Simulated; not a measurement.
## Sc: transverse stress against strain

Sc (hcp, P6_3/mmc, 23.715 Å³/atom at rest, c along z) under a strain ε along c (axis z), the other axes held. PBEsol in a plane-wave DFT program (PAW, default set), 420 eV, 20×20×12 Γ-centred mesh, Fermi-Dirac smearing 0.10 eV; ions are relaxed within the symmetry of each cell. Stress is positive for a compressed cell.

Here s stands for strain and y for stress xx.

```csv
strain (%),stress xx (GPa)
-3.00,?
-1.50,0.47
-1.00,0.31
-0.50,0.16
0.00,0.01
0.50,-0.14
1.00,-0.29
1.50,-0.43
```

**Question.** Using a straight line, estimate the missing y at s = -3.00 from the other rows, showing the fit.

**Answer.** Means: s 0, y 0.013. About the means, the sum of products is -2.1000 and the sum of squares of s is 7.0000; the slope is their ratio. Least squares gives y = 0.013 - 0.3000·s. Residuals (row less fit): 0.007, -0.003, -0.003, -0.003, -0.003, -0.003, 0.007; standard error 0.005 (degrees of freedom: 5). The slope gives the elastic constant C13 = 30 ± 0.2 GPa. At the withheld row, y = 0.013 - 0.3000 × (-3.0) = 0.913 GPa. The calculation gives 0.98 GPa, 0.067 GPa above the prediction (4.8 % of the range of y in the table). The row lies outside the fitted rows, so this is an extrapolation. The residuals are positive at both ends and negative between, a sign of slight curvature that the straight line leaves out.

One order more, fitted to all 13 runs of the series, follows each within 0.01, so the miss is the next term of a smooth law. In a metal these values are sensitive to mesh and smearing; energies are taken to zero smearing, stresses follow the free energy. Rows are the converged runs of the series near zero and its far end; series whose fitted rows scatter by over a few per cent of the range, as at a crossing or softening among them, aren't shown in this form. Most that stay on the fit to the last digits aren't either.
